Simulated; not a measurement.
Several settings converged on K3Pd (P4mm, 4 atoms in the cell)

```yaml
crystal:
  lattice:
    - [5.41779, 0.00000, 0.00000]
    - [0.00000, 5.41779, 0.00000]
    - [0.00000, 0.00000, 5.41779]
  atoms:
    - { symbol: K, position: [0.50000, 0.50000, 0.00923] }
    - { symbol: K, position: [0.00000, 0.50000, 0.50000] }
    - { symbol: K, position: [0.50000, 0.00000, 0.50000] }
    - { symbol: Pd, position: [0.00000, 0.00000, 0.00000] }
```

Base method: PBEsol, default PAW files made with PBE (plane waves).

Base settings: basis.ecutwfc = 420 eV; kpoints.mp_grid.grid = 6 6 6; hamiltonian.xc = pbesol; hamiltonian.pseudopotentials = {kind: paw} (the program's default PAW files); scf.occupations.method = fermi_dirac; scf.occupations.width = 0.1 eV.

The count of work is k-points × plane waves × bands × iterations; it is no time. 

**The k-point mesh at a smearing width of 0.02 eV**

In this ladder: scf.occupations.width = 0.02 eV.

Only quantities that move along the ladder and can be compared are tabulated.

```tsv
kpoints.mp_grid.grid	free energy less the last step's (meV/atom)	pressure (GPa)	count of work / last
2 2 2	13.90	-0.99	0.024
3 3 3	22.34	-0.55	0.018
4 4 4	-8.27	-0.64	0.062
5 5 5	-3.27	-0.59	0.054
6 6 6	-0.25	-0.60	0.12
7 7 7	0.16	-0.64	0.12
8 8 8	-0.77	-0.59	0.26
12 12 12	-0.15	-0.60	0.68
15 15 15	0.00	-0.60	1.0
```

Coarsest kpoints.mp_grid.grid that holds the free energy within 5 meV/atom of the last step, with all finer ones: 5 5 5, at 0.054 of the last step's count of work; the step before is off by 8.3 meV/atom.

Coarsest kpoints.mp_grid.grid that holds the pressure within 0.05 GPa of the last step, with all finer ones: 3 3 3, at 0.018 of the last step's count of work; the step before is off by 0.39 GPa.

**The width of Fermi-Dirac smearing**

In this ladder: kpoints.mp_grid.grid = 10 10 10.

Narrow widths need finer meshes than wide ones, so the last steps can hold mesh noise.

Only quantities that move along the ladder and can be compared are tabulated; pressure and forces are left out, as mesh noise rules them at narrow widths.

| scf.occupations.width | free energy less the last step's (meV/atom) | energy extrapolated to zero width less the last step's (meV/atom) |
|---|---|---|
| 1 eV | -1083.07 | 4.74 |
| 0.5 eV | -248.85 | 23.72 |
| 0.3 eV | -79.64 | 5.78 |
| 0.2 eV | -33.27 | -1.41 |
| 0.1 eV | -7.51 | -1.00 |
| 0.05 eV | 0.00 | 0.00 |

Widest scf.occupations.width that holds the energy extrapolated to zero width within 2 meV/atom: not settled: the last two steps still differ by 1.0 meV/atom, over half the tolerance, so the ladder does not show it.

Widest scf.occupations.width that holds the free energy within 5 meV/atom: not settled: the last two steps still differ by 7.5 meV/atom, over half the tolerance, so the ladder does not show it.

The extrapolation to zero width removes most of the smearing's effect on the energy.

**The width of cold smearing**

In this ladder: kpoints.mp_grid.grid = 10 10 10; scf.occupations.method = cold.

Narrow widths need finer meshes than wide ones, so the last steps can hold mesh noise.

Only quantities that move along the ladder and can be compared are tabulated; pressure and forces are left out, as mesh noise rules them at narrow widths.

| scf.occupations.width | free energy less the last step's (meV/atom) |
|---|---|
| 0.3 eV | -3.66 |
| 0.2 eV | -1.55 |
| 0.1 eV | -0.34 |
| 0.05 eV | 0.00 |

Widest scf.occupations.width that holds the free energy within 1 meV/atom of the last step, with all finer ones: 0.1 eV; the step before is off by 1.6 meV/atom.

On the base run: the starting cell comes from a database of computed structures (which also holds hypothetical and non-ambient phases and stackings), without a prior relaxation at this level. Its lattice was rescaled by up to half a per cent. One atom was moved a little off its site on purpose. Spin polarisation is off. The program's pressure includes its estimate of the finite-basis (Pulay) stress.

Left out of this page: 4 runs of the series outside the window shown, repeating another row's setting, or not comparable; 2 runs of the series unsound by tests on forces, stress, charge or solver warnings.

Keys are those of the program.
